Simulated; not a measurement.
SrO under load (space group I4/mmm), PBE, rigid bands run with an electronic-structure code. Condition of this run: biaxial stress in (001) of 5.4 GPa (compression positive) (the target of the relaxation). Band gap 3.21 eV, N_c = 2.23e19 cm⁻³ and N_v = 2.57e20 cm⁻³ at 300 K, conductivity masses along y (a = (0.00, 2.50, 2.59) Å; b = (2.50, 0.00, 2.59) Å; c = (2.50, 2.50, 0.00) Å) of 0.581 mₑ (electrons) and 0.837 mₑ (holes). Take k_BT = 0.02585 eV.

**Question.** Find the intrinsic carrier density and the intrinsic Fermi level.

**Answer.** n_i = √(N_c N_v) exp(−E_g/2k_BT) = 7.57e19 × exp(−62.08) = 8.2e-8 cm⁻³. The level lies (k_BT/2) ln(N_v/N_c) = 32 meV from mid-gap (positive towards the conduction band). Each 0.1 eV added to the gap lowers n_i by a factor of 6.9.

**Question.** A film of it is 2 nm thick, with its normal along the direction named. Estimate the confinement energies in an infinite well.

**Answer.** ħ²π²/(2m t²) = 0.376 eV·nm²/(m/mₑ × t²) gives 162 meV for electrons and 112 meV for holes, so the gap would widen to about 3.48 eV. Finite barriers and nonparabolic bands lower this, and with several valleys or bands the heaviest mass along the normal sets the lowest level, not this average.

**Question.** What thermal injection velocity √(2k_BT/πm) limits a ballistic channel along the direction named?

**Answer.** 7.06e6 cm/s for electrons and 5.88e6 cm/s for holes, a ratio of √(m_h/m_e) = 1.20, for dilute carriers.

Rigid bands with the computed gap; masses take one relaxation time for all states. Spin-orbit coupling is left out; where it splits the top of the valence band, N_v and the p-type Seebeck coefficient come out somewhat high without it. Geometry: cell and atoms relaxed with PBEsol.
